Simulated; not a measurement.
Starting structure for Cu on the 1x1 (111) surface of fcc Cu, one in a 1x1 cell, started at the site 'hollow Cu-Cu-Cu over Cu at depth 4.1 Å'.

```
CELL_PARAMETERS angstrom
      2.56680     0.00000     0.00000
     -1.28340     2.22291     0.00000
      0.00000     0.00000    25.50000
ATOMIC_POSITIONS crystal
  Cu 0.33333 0.66667 0.37817
  Cu 0.66667 0.33333 0.45940
  Cu 0.00000 0.00000 0.54060
  Cu 0.33333 0.66667 0.62183
  Cu 0.66667 0.33333 0.71046
```

Level of theory: PBE (plane waves to 420 eV, PAW).

Model: 5-atom slab, 6.2 Å thick at the start under the adsorbate (thin: gaps and levels are the slab's own), 12x12x1 mesh, Fermi-Dirac 0.1 eV, dipole correction, 2 atoms held, the rest relaxed; held to the start's symmetry, so lower structures may exist; no spin, no spin-orbit, no U, no dispersion correction. Held atoms (counted from 1): 1, 2.

Task: Which atoms move most when this structure relaxes, how far, and what energy is gained?

Result: the energy falls by 0.049 eV. At the end it is bonded to 3 Cu. In PBE it is, or lies within 0.03 eV of, the lowest of the starts that converged. Moves over a fifth of the largest (Å, atoms counted from 1):

```json
[
 {"atom": "Cu5", "Δx": "0.00", "Δy": "0.00", "Δz": "-0.17"}
]
```

Path of the relaxation:

```tsv
step	E − E_final (eV)	largest force component (eV/Å)
1	0.049	0.479
2	0.013	0.282
3	0.001	0.084
4	0.000	0.002
```
